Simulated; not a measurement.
## Computed paths: interstitial P in silicon strained by -1.5 % along x and y, z held, charge state -1

Defect migration in silicon strained by -1.5 % along x and y, z held: interstitial P, charge state -1. Computed with PBE, PAW (plane waves to 420 eV).

64-site cell at the strained lattice (strain from the relaxed PBE one, atoms relaxed), a 2×2×2 k-point mesh shifted by half a step, smearing 0.01 eV, spin-restricted, no finite-size correction. No zero-point or tunnelling terms. The charge state is imposed; whether it is stable for some Fermi level was not computed. Sites that were not tried may lie lower.

Barriers: single points on a 3×3×3 k-point mesh shifted by half a step at the bands' geometries.

```tsv
Route	Start site over the lowest site run (eV)	Hop (Å)	Forward barrier (eV)	Backward barrier (eV)	Neighbours at the start	Neighbours at the saddle	Saddle order	Forward, on the band's own sampling (eV)
one P atom jumps by itself	0.00	1.29	0.11	0.11	2 Si at 2.18, 2 Si at 2.57, 2 Si at 2.79 Å	Si at 2.15, Si at 2.20, Si at 2.61, Si at 2.78 Å	not checked	0.10
```

Paths come from CI-NEB runs.   A further band (several atoms move together, P the farthest, 1.89 Å) gave 0.47 eV forward on its own sampling, 0.47 eV above the lowest site run, but at one of its points the charge lies in the host's bands or the defect's levels are part-filled, so it is not taken as a result.
